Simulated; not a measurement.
A computed series for InBi: element substitutions

Base system: InBi in the zinc blende structure (space group F-43m, No. 216; a = 6.722 Å; a cell from a computed database, its experimental status unchecked).

Each row replaces one element on all its sites; cell and atoms are relaxed.

The values are results of PBEsol (PAW; 420 eV plane waves; no spin-orbit coupling), earlier PAW set, not measurements.

Problem. Only one of these has a band gap. Which?
(A) Bi → Ru
(B) In → B
(C) In → Cd
(D) In → P

Solution. B, In → B. Computed: In → P: zero; In → Cd: zero; In → B: 0.43 eV; Bi → Ru: zero

With Bi present, leaving out spin-orbit coupling can change the band edges. No phonon test of stability was made. As relaxed here, BiP, CdBi, BiB and InRu are hypothetical phases, not in the database extracts checked. The final runs are not spin-polarised. An odd electron count without spin: CdBi and InRu. InRu has a high density of states at the Fermi level and may be magnetic at this level.
